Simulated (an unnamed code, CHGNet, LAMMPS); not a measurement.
## How well does each level of theory give the cohesive energy of L1₀ (CuAu-type) TiAl?

Reference value: 4.51 eV/atom (measured, temperature not stated, not corrected to a static lattice; as tabulated in Zope and Mishin (2003), arXiv:cond-mat/0306298).

**Question.** What do Lennard-Jones jacobson2022, CHGNet 0.3.0, LDA, PBE, r²SCAN, HSE06, PBE0 give, and how far is each from the reference?

**Answer.** 
| level (code) | value (eV/atom) | cell (Å³/atom) | difference (eV/atom) |
|---|---|---|---|
| Lennard-Jones jacobson2022 (LAMMPS) | 4.06 | 17.17 | -0.45 |
| CHGNet 0.3.0 | 4.54 | 16.30 | +0.03 |
| LDA (unnamed code) | 5.65 | 15.30 | +1.14 |
| PBE (unnamed code) | 4.76 | 16.23 | +0.25 |
| r²SCAN (unnamed code) | 4.58 | 16.06 | +0.07 |
| HSE06 (unnamed code) | 4.27 | 16.04 | -0.24 |
| PBE0 (unnamed code) | 4.26 | 16.00 | -0.25 |

Leaving aside Lennard-Jones jacobson2022 (doubt noted below), CHGNet 0.3.0 (doubt noted below), HSE06 (doubt noted below), PBE0 (doubt noted below): The reference's temperature isn't stated, so close values are not ranked against it. Off by more than 0.25 eV/atom, or 0.35 eV/atom on the side where a correction would as a rule narrow the miss (bounds picked here): LDA (+1.14 eV/atom).

The measured value isn't corrected to a static lattice, so vibrations enter the comparison.  Lennard-Jones jacobson2022: the pair parameters belong to the elements and are mixed by rule. CHGNet 0.3.0: free atoms can lie outside what these potentials were trained on. HSE06, PBE0: the crystal's run has no spin polarisation (the free atoms' runs have), so it can have missed a magnetic state. LDA, PBE, r²SCAN, HSE06: the free Ti atom came out with about 4 unpaired electrons (LDA: about 3.3), while the real atom's ground state has two, so these values refer to another atomic state than the measured one. PBE0: the free Ti atom was started with 4 unpaired electrons, as under HSE06, and its state is in doubt too. Each level is taken at its own relaxed cell. Cutoffs and k meshes differ between the levels. The unnamed code's density-functional and Hartree–Fock values are scalar-relativistic unless marked +SOC, with PAW data made under PBE.

Empirical potentials (Lennard-Jones jacobson2022) are fitted to chosen data: where that held the value shown, agreement is built in, and what lay outside the fit can be far off. Machine-learned potentials (CHGNet 0.3.0) are trained on DFT data: a solid inside that data is no test of them.

Differences are worked out from the printed values.

The unnamed code is a program for electronic structure.
